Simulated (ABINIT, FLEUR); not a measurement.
A FLEUR input for a self-consistent single point of RuAl (P1, 2 atoms in the cell) (DFT, PBEsol, all-electron FLAPW (FLEUR), scalar-relativistic valence):

Input of the input generator:

```
RuAl FLAPW
&input film=f /
1.0000000000 0.0000000000 0.0000000000
0.0000000000 1.0000000000 0.0000000000
0.0000000000 0.0000000000 1.0000000000
5.6502811126
1.0 1.0 1.0

2
13 0.4975390000 0.4920570000 0.4945840000
44 0.0024610000 0.0079430000 0.0054160000

&comp jspins=1 /
&exco xctyp='PBEs' /
&kpt div1=7 div2=7 div3=7 /
&end /
```

```xml
<?xml version="1.0" encoding="UTF-8" standalone="no"?>
<fleurInput fleurInputVersion="0.39">
   <comment>
      RuAl FLAPW                                                                                          
   </comment>
   <calculationSetup>
      <cutoffs Kmax="4.5" Gmax="18.0" GmaxXC="18.0" numbands="0"/>
      <scfLoop itmax="60" minDistance="0.00001" maxIterBroyd="99" imix="Anderson" alpha="0.05" precondParam="0.0" spinf="2.0"/>
      <coreElectrons ctail="T" frcor="F" kcrel="0" coretail_lmax="0"/>
      <xcFunctional name="PBEs" relativisticCorrections="F"/>
      <magnetism jspins="1"/>
      <soc l_soc="F" theta="0.0" phi="0.0" spav="F"/>
      <expertModes spex="0" secvar="F"/>
      <geometryOptimization l_f="T" forcealpha="1.0" forcemix="BFGS" epsdisp="0.00001" epsforce="0.00001"/>
      <ldaU l_linMix="F" mixParam="0.05" spinf="1.0"/>
   </calculationSetup>
   <cell>
      <bzIntegration valenceElectrons="17.0" mode="gauss" fermiSmearingEnergy="0.00183747">
         <kPointListSelection listName="default-1"/>
         <!-- k-points included here -->
         <xi:include xmlns:xi="http://www.w3.org/2001/XInclude" href="kpts.xml"> </xi:include>
      </bzIntegration>
      <!-- symmetry operations included here -->
      <xi:include xmlns:xi="http://www.w3.org/2001/XInclude" href="sym.xml"> </xi:include>
      <bulkLattice scale="1.0">
         <bravaisMatrix>
            <row-1>    5.6502811126000001     0.0000000000000000     0.0000000000000000</row-1>
            <row-2>    0.0000000000000000     5.6502811126000001     0.0000000000000000</row-2>
            <row-3>    0.0000000000000000     0.0000000000000000     5.6502811126000001</row-3>
         </bravaisMatrix>
      </bulkLattice>
   </cell>
   <atomSpecies>
      <species name="Aluminum (Al)" element="Al" atomicNumber="13">
         <mtSphere radius="1.76" gridPoints="609" logIncrement="0.018"/>
         <atomicCutoffs lmax="8" lnonsphr="6"/>
         <electronConfig flipSpins="F">
            <coreConfig>(1s1/2) (2s1/2) (2p1/2) (2p3/2)</coreConfig>
            <valenceConfig>(3s1/2) (3p1/2) (3p3/2)</valenceConfig>
            <stateOccupation state="(3p1/2)" spinUp="0.1666666666667" spinDown="0.1666666666667"/>
            <stateOccupation state="(3p3/2)" spinUp="0.3333333333333" spinDown="0.3333333333333"/>
         </electronConfig>
         <energyParameters s="3" p="3" d="3" f="4"/>
      </species>
      <species name="Ruthenium (Ru)" element="Ru" atomicNumber="44">
         <mtSphere radius="2.68" gridPoints="925" logIncrement="0.014"/>
         <atomicCutoffs lmax="10" lnonsphr="8"/>
         <electronConfig flipSpins="F">
            <coreConfig>(1s1/2) (2s1/2) (2p1/2) (2p3/2) (3s1/2) (3p1/2) (3p3/2) (4s1/2) (3d3/2) (3d5/2)</coreConfig>
            <valenceConfig>(4p1/2) (4p3/2) (5s1/2) (4d3/2) (4d5/2)</valenceConfig>
            <stateOccupation state="(5s1/2)" spinUp="0.5" spinDown="0.5"/>
            <stateOccupation state="(4d3/2)" spinUp="1.4" spinDown="1.4"/>
            <stateOccupation state="(4d5/2)" spinUp="2.1" spinDown="2.1"/>
         </electronConfig>
         <energyParameters s="5" p="5" d="4" f="4"/>
         <lo type="SCLO" l="1" n="4" eDeriv="0"/>
      </species>
   </atomSpecies>
   <atomGroups>
      <atomGroup species="Aluminum (Al)">
         <relPos label="                   1">.4975390000 .4920570000 .4945840000</relPos>
         <force calculate="T" relaxXYZ="TTT"/>
      </atomGroup>
      <atomGroup species="Ruthenium (Ru)">
         <relPos label="                   2">.0024610000 .0079430000 .0054160000</relPos>
         <force calculate="T" relaxXYZ="TTT"/>
      </atomGroup>
   </atomGroups>
   <output dos="F" band="F" slice="F">
      <checks vchk="F" cdinf="F"/>
      <bandDOS minEnergy="-.5*Htr" maxEnergy="0.5*Htr" sigma="0.015" storeEVData="T"/>
      <vacuumDOS vacdos="F" integ="F" star="F" nstars="0" locx1="0.0" locy1="0.0" locx2="0.0" locy2="0.0" nstm="0" tworkf="0.0"/>
      <unfoldingBand unfoldBand="F" supercellX="1" supercellY="1" supercellZ="1"/>
      <plotting iplot="0" polar="F">
         <plot TwoD="T" vec1="  1.0  0.0  0.0" vec2="  0.0  1.0  0.0" vec3="  0.0  0.0  1.0" zero="  0.0  0.0  0.0" file="plot"/>
      </plotting>
      <chargeDensitySlicing numkpt="0" minEigenval="0.0" maxEigenval="0.0" nnne="0" pallst="F"/>
      <specialOutput eonly="F"/>
      <magneticCircularDichroism mcd="F" energyLo="-10.0" energyUp="0.0"/>
   </output>
  <!-- We include the file relax.xml here to enable relaxations (see documentation) -->
  <xi:include xmlns:xi="http://www.w3.org/2001/XInclude" href="relax.xml"> <xi:fallback/> </xi:include>
</fleurInput>
```

Write the same calculation as an input for ABINIT.

One input that does it (others would too):

```
# RuAl, JTH v2.0 PBE PAW
pp_dirpath "./"
pseudos "Al.GGA_PBE-JTH.xml, Ru.GGA_PBE-JTH.xml"
acell 5.6502811126 5.6502811126 5.6502811126
rprim
         1.0000000000    0.0000000000    0.0000000000
         0.0000000000    1.0000000000    0.0000000000
         0.0000000000    0.0000000000    1.0000000000
natom 2
ntypat 2
znucl 13 44
typat 1 2
xred
         0.4975390000    0.4920570000    0.4945840000
         0.0024610000    0.0079430000    0.0054160000
ecut 21 Ha
pawecutdg 42 Ha
pawxcdev 0
ixc -116133
occopt 7
tsmear 0.05 eV
nband 15
kptopt 1
ngkpt 7 7 7
nshiftk 1
shiftk 0 0 0
nstep 60
tolvrs 1.0e-10
prtwf 0
prtden 0
enunit 1
```

Basis settings and potentials, where a program has them, do not carry over. This input uses DFT, PBEsol, plane waves, PAW (JTH v2.0 PBE PAW, files made for PBE).

The starting cell has typed, rounded lattice constants, without a prior relaxation at this level. Its atoms were displaced at random from the sites of space group no. 221.
